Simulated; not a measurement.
## SnS: response to strain

Start from SnS in the zinc blende structure (space group F-43m, No. 216; a = 6.410 Å; a cell from a computed database, its experimental status unchecked; relaxed with 0.1 eV smearing). Axes: x, y, z lie along the cube axes.

Strains are applied to the cell and any free atomic positions relax; under biaxial strain the out-of-plane vector relaxes too; under stress the whole cell relaxes.

Level of theory: PBEsol (PAW, no spin-orbit coupling).

Notes on the quantities. energy relative to the base: free energy F; pressure: mean of the normal stresses, compression positive.

```tsv
variant	energy relative to the base	shortest interatomic distance	pressure	band gap
base	0 meV/atom	2.776 Å	0.0 GPa	zero
biaxial strain +0.83 %, plane normal [001], relaxed out of plane	-0.3 meV/atom	2.773 Å	0.1 GPa	zero
isotropic strain +1.89 %	+12 meV/atom	2.828 Å	-1.9 GPa	0.10 eV
isotropic strain +4.99 %	+75 meV/atom	2.914 Å	-4.2 GPa	0.37 eV
uniaxial strain ε_yy = +3.85 %	+5.3 meV/atom	2.812 Å	-1.4 GPa	zero
uniaxial strain ε_zz = +4.64 %	+7.7 meV/atom	2.819 Å	-1.6 GPa	zero
uniaxial stress, 8 GPa tension along x	+13 meV/atom	2.763 Å	–	zero
```

The cubic base is not an energy minimum: under the small biaxial strain the cell flattens along z and its energy falls slightly below that of the base. Stability against other distortions was not tested. All final runs are without spin polarisation. Under uniaxial stress, 8 GPa tension along x the cell changed shape so far that it is another structure. Ordinary SnS is orthorhombic and a semiconductor; the zero or small gaps here belong to the zinc blende structure and its strained forms, and can change with the level of theory.
